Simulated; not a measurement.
Consider this model of amorphous Si₂₄C₄₀.

```xyz
64
Lattice="8.8284 0.0367 0.0149 0.0367 8.9605 0.0313 0.0149 0.0313 8.7237" Properties=species:S:1:pos:R:3 pbc="T T T"
Si     3.4421     4.0048     4.8322
Si     6.5760     5.7978     1.8589
Si     5.7281     3.3600     1.4034
Si     8.4102     5.9291     6.6083
Si     0.8894     7.7667     6.0255
Si     7.9730     3.6739     3.6581
Si     1.8925     1.6777     5.0927
Si     3.0686     6.3959     5.6718
Si     8.3905     8.4603     2.4936
Si     8.7499     4.2159     0.5956
Si     4.4160     1.4917     1.9807
Si     2.3142     3.0229     8.3590
Si     1.8722     8.1413     2.8497
Si     0.2031     0.9596     8.3773
Si     6.5982     0.6954     4.4212
Si     3.7887     5.8798     2.0491
Si     7.4708     7.3001     0.3519
Si     6.0144     0.7447     0.4041
Si     4.6882     4.9193     7.8232
Si     4.4533     2.3737     6.0787
Si     7.0917     3.3425     6.0609
Si     2.2074     0.5515     0.8715
Si     7.0062     8.4453     6.4162
Si     1.8330     6.2380     8.5058
C      1.9582     3.2734     3.9298
C      0.4055     2.8469     8.0914
C      6.6740     5.9568     4.8275
C      7.4101     4.0721     1.9230
C      1.6409     6.9580     4.4248
C      3.5579     8.2473     7.5302
C      4.7983     7.6578     7.5171
C      3.1444     0.6155     7.9048
C      5.6479     3.2374     7.2908
C      2.9709     1.7655     7.0784
C      8.7514     5.9688     8.4544
C      4.9020     6.4607     3.3998
C      3.9640     0.8714     3.7226
C      1.3415     5.5574     2.4477
C      6.3240     6.7770     3.6332
C      5.0342     6.4159     6.7061
C      7.8118     0.1976     0.8743
C      1.9864     3.1935     2.4104
C      2.6779     2.3143     1.4135
C      6.5305     6.5784     6.1501
C      4.9364     1.3132     4.6768
C      5.8307     2.4817     8.5204
C      6.0216     8.2778     8.0279
C      1.3180     4.2591     1.7993
C      2.3157     4.7140     6.2705
C      2.6641     0.4708     3.9529
C      0.8126     4.3211     4.3928
C      0.0953     3.0921     6.6107
C      2.1199     6.5653     1.6554
C      6.9663     8.1258     3.5331
C      2.7834     4.7130     7.7453
C      4.0783     5.4205     3.8180
C      0.7945     4.3890     5.9366
C      0.1341     1.7193     5.7228
C      8.7143     0.4477     6.5685
C      6.8988     4.6295     4.7745
C      7.8184     2.0565     4.7090
C      1.1213     5.6954     3.7950
C      2.3865     7.4402     7.1245
C      5.0287     5.0779     0.9471
```

All values below come from PBE, scalar-relativistic without spin-orbit coupling (plane waves to 420 eV, PAW).

The cell was made by melting and quenching with the CHGNet potential and then relaxed with DFT. The hot cell started wider than the set density and was brought back towards it in steps. It is the lowest in DFT energy of 2 quenches. It is a model cell: composition and starting density were chosen by hand, and all elements were melted together. No dispersion term was used. A short ab initio anneal came between quench and relaxation. Its density started from a set value of 2.78 and ended at 2.78 g/cm³. Cooling (nominally 430 K/ps over its main leg) ran many orders faster than in experiment, which tends to leave more defects and strain. One small periodic cell is one sample of the glass; other quenches scatter about these values. The volume was held where the preparation left it and the shape relaxed, at a PBE pressure of 2.6 GPa. Stress components on the final sampling reach 2.8 GPa. On a 2×2×2 Γ-centred mesh force components of up to 0.20 eV/Å stay, since the relaxation ran on one k-point at (1/4, 1/4, 1/4).

Neighbours within Si-Si 2.50 Å, Si-C 2.18 Å, C-C 1.80 Å count as bonded.

### Question
Give the coordination numbers, mean bond lengths and angles.

### Answer

```
Property                                               Result
-----------------------  ------------------------------------
Mean coordination of Si  3.92 (3 with 3, 20 with 4, 1 with 5)
Mean coordination of C            3.55 (18 with 3, 22 with 4)
Mean Si-C bond           1.911 Å (spread 0.060 Å, 76 counted)
Mean C-C bond            1.492 Å (spread 0.077 Å, 33 counted)
Mean Si-Si bond           2.352 Å (spread 0.035 Å, 9 counted)
Bond angle at Si                    mean 108.6°, spread 16.8°
Bond angle at C                     mean 111.5°, spread 13.7°
```
